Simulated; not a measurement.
The reference is SnSe2 in the CdI2 type structure (space group P-3m1, No. 164; a = 3.794 Å, c = 5.744 Å, as relaxed with PBEsol-D3(BJ); layered, stacked along the Cartesian z axis).

Now apply this change: the layers are restacked (one layer a cell, next layer shifted by a/√3 so that the facing Se atoms of neighbouring layers sit directly atop each other, start R-3m; a/√3 is a third of the long diagonal of a hexagonal layer's cell, and shifts in brackets are in units of the in-plane vectors) and relaxed.

Levels (PAW): PBEsol-D3(BJ) (420 eV, scalar-relativistic without spin-orbit coupling); r2SCAN (500 eV, no spin-orbit coupling); HSE06 (420 eV, without spin-orbit coupling).

At the geometry relaxed with PBEsol-D3(BJ), these levels gave the following band gaps, in shuffled order: (a) 0.54 eV, (b) 0.86 eV, (c) 1.20 eV.

Task: Match each gap to its level.

Result: (a) PBEsol-D3(BJ); (b) r2SCAN; (c) HSE06.

Single points use the geometry relaxed with PBEsol-D3(BJ). HSE06 gaps are upper bounds (no full band path). Stability against distortions was not tested. All final runs are without spin polarisation.
